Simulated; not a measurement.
Strongest site found for Mg on several surfaces, against an atom of hcp Mg.

Host crystals: rock-salt TaC, a metal or without a clear band gap; hexagonal WC, a metal or without a clear band gap; rock-salt ZrN, a metal or without a clear band gap (PBE).

Calculation: PBE (plane waves to 420 eV, PAW).

Counted are starts at which the adsorbate stayed whole and on top. Thin slabs; no dispersion, zero-point or thermal terms; negative values mean that Mg is more stable on the surface than in hcp Mg, and a positive value doesn't rule out binding of a free Mg atom.

```
surface, area an adsorbate                  bonded to  E_ads (eV)  shortest bond to the host (Å)
------------------------------------------  ---------  ----------  -----------------------------
rock-salt ZrN (100) (N + Zr on top), 42 Å²   N + 4 Zr        0.72                           2.27
bcc Mo (110), 28 Å²                              4 Mo         [?]                           2.79
bcc W (110), 29 Å²                                4 W       -0.38                           2.79
hexagonal WC (0001) (W on top), 30 Å²             3 W        0.04                            [?]
rock-salt TaC (100) (C + Ta on top), 40 Å²   C + 4 Ta        0.80                           2.27
```

Task: Complete the blanks.

Result: 
- bcc Mo (110), 28 Å², E_ads (eV): -0.32
- hexagonal WC (0001) (W on top), 30 Å², shortest bond to the host (Å): 2.91
